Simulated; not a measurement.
Seebeck coefficient (μV/K, mean over directions) of n-type BP (F-43m) against carrier density, the program with HSE06, rigid bands. Computed gap 1.95 eV; densities at which minority carriers matter at this gap, or further valleys turn the trend, are left out. Conductivity mass 0.32 mₑ (harmonic mean over directions), N_c = 3.8e19 cm⁻³ at 300 K.

| electron density | 300 K | 500 K |
|---|---|---|
| 1e16 cm⁻³ | -925 | -991 |
| 1e17 cm⁻³ | (withheld) | (withheld) |
| 1e18 cm⁻³ | -528 | -594 |
| 3e18 cm⁻³ | -434 | -499 |
| 1e19 cm⁻³ | -331 | -396 |
| 3e19 cm⁻³ | -241 | -304 |
| 1e20 cm⁻³ | -150 | -206 |
| 3e20 cm⁻³ | -83 | (withheld) |
| 1e21 cm⁻³ | -38 | -64 |

Question: What belongs in the gaps?

Answer: 
- 1e17 cm⁻³, 300 K: -726
- 1e17 cm⁻³, 500 K: -792
- 3e20 cm⁻³, 500 K: -127

Rigid bands with a gap fixed in temperature, one relaxation time for all states, no polarons or phonon drag, and whether or not such doping can be reached. Spin-orbit coupling is left out. Geometry: cell and atoms relaxed with PBEsol.
